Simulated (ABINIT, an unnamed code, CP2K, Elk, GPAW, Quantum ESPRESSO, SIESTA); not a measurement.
## Code comparison for MgBr2 (P-3m1, 3 atoms in the cell)

Self-consistent single point.

```
CELL_PARAMETERS angstrom
      3.76142     0.00000     0.00000
     -1.88071     3.25748     0.00000
      0.00000     0.00000     6.24251
ATOMIC_POSITIONS crystal
  Mg 0.00000 0.00000 0.00000
  Br 0.33333 0.66667 0.23348
  Br 0.66667 0.33333 0.76652
```

Shared settings, as the unnamed code writes them: kpoints.mp_grid.grid = 10 10 6; scf.occupations.method = fixed. Potentials and cutoffs stand in the table.

```json
[
 {"code": "unnamed code", "model": "PBEsol, default PAW files made with PBE", "pressure (GPa)": "2.65", "largest force (eV/Å)": "0.401", "gap on the mesh (eV)": "4.522", "cutoff": "default"},
 {"code": "Quantum ESPRESSO", "model": "PBEsol, SSSP 1.1.2 precision (PBE) pseudopotentials", "pressure (GPa)": "2.67", "largest force (eV/Å)": "0.408", "gap on the mesh (eV)": "4.512", "cutoff": "50 Ry"},
 {"code": "Elk", "model": "PBEsol, all-electron FP-LAPW, Elk's shipped species files, default APW+lo basis", "pressure (GPa)": "–", "largest force (eV/Å)": "–", "gap on the mesh (eV)": "4.506", "cutoff": "default"},
 {"code": "ABINIT", "model": "PBEsol, norm-conserving pseudopotentials (PseudoDojo nc-sr-04 PBEsol standard)", "pressure (GPa)": "2.67", "largest force (eV/Å)": "0.405", "gap on the mesh (eV)": "4.520", "cutoff": "42 Ha"},
 {"code": "GPAW", "model": "PBEsol, GPAW PAW datasets PBEsol (made by gpaw-setup)", "pressure (GPa)": "2.72", "largest force (eV/Å)": "0.408", "gap on the mesh (eV)": "4.534", "cutoff": "850 eV"},
 {"code": "CP2K", "model": "PBEsol, GPW, DZVP-MOLOPT-SR-GTH basis, GTH-PBE potentials (GTH_POTENTIALS)", "pressure (GPa)": "4.75", "largest force (eV/Å)": "0.796", "gap on the mesh (eV)": "4.354", "cutoff": "grid 1000 Ry"},
 {"code": "SIESTA", "model": "GGA PBEsol, numerical atomic orbitals TZP, PseudoDojo PBEsol standard norm-conserving potentials (rewritten from UPF to PSML)", "pressure (GPa)": "4.00", "largest force (eV/Å)": "0.722", "gap on the mesh (eV)": "4.844", "cutoff": "grid 300 Ry"}
]
```

A dash marks a value that a program does not give, or that is left out as unsure.

Gaps are read on the mesh.

The spread over the programs that give each value: pressure within 2.10 GPa; largest force within 0.395 eV/Å; gap on the mesh within 0.490 eV.

CP2K and SIESTA use small atom-centred bases, whose incompleteness enters pressures, forces and empty levels differently from a plane-wave cutoff. Elk treats all electrons, but the usual bases taken here (sphere radii, linearisation, local orbitals, empty states) were not tested for convergence, so the values are no reference for the others. The unnamed code's pressure is given at a fixed set of plane waves, as the other plane-wave codes print theirs. In the pressure, CP2K (by 2.07) and SIESTA (by 1.33) lie more than 1 GPa from the median of the plane-wave programs. In the gap, CP2K (by 0.166) and SIESTA (by 0.323) lie more than 0.12 eV from the median of the plane-wave programs. In the force vectors, CP2K (by 0.390) and SIESTA (by 0.316) lie more than 0.08 eV/Å from the median of the plane-wave programs.

The starting cell comes from a database of computed structures (which also holds hypothetical and non-ambient phases and stackings), without a prior relaxation at this level. Its lattice was rescaled by a random factor within 2.5 % of one.

Left out of this page: FLEUR (unsound by tests on forces, stress, charge or solver warnings).

Keys are those of the unnamed code.
